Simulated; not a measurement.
ZnS (R3m, No. 160, 36 atoms in the cell; start mp-1199343; a measured phase of this formula has another space group), treated with PBEsol (plane waves, PAW).

Numerical settings: plane-wave cutoff 520 eV, 8×8×8 k mesh, Fermi–Dirac smearing 0.01 eV, scalar-relativistic PAW data made under PBE.

Cell (relaxed at this level):

ZnS is taken in the trigonal space group R3m, hexagonal axes (No. 160), Pearson symbol hR36. Conventional cell: a = b = 3.786 Å, c = 167.130 Å, α = β = 90.00°, γ = 120.00°. Zn1 on 3a sees 4 S at 2.319 Å (tetrahedral). Zn2 on 3a sees 4 S at 2.319 Å (tetrahedral). Zn3 on 3a is coordinated by 4 S at 2.319 Å (tetrahedral). Zn4 on 3a is surrounded by 4 S at 2.319 Å (tetrahedral). Zn5 on 3a sees 4 S at 2.319 Å (tetrahedral). Zn6 on 3a is coordinated by 4 S at 2.319 Å (tetrahedral). Zn7 on 3a has 4 S at 2.318 Å (tetrahedral). Zn8 on 3a has 4 S at 2.319 Å (tetrahedral). 28 further independent sites are not listed. (Neighbours: up to the widest gap in distance over summed covalent radii, below 1.35, at either atom; cation-cation and far metal-metal contacts left out.)
(The calculation used a cell of 36 atoms; values per cell refer to that cell.)

Estimate the band gap that the calculation returns.


- band gap = 2.10 eV (direct)

A start named mp-… is a Materials Project structure, which need not be a measured phase.
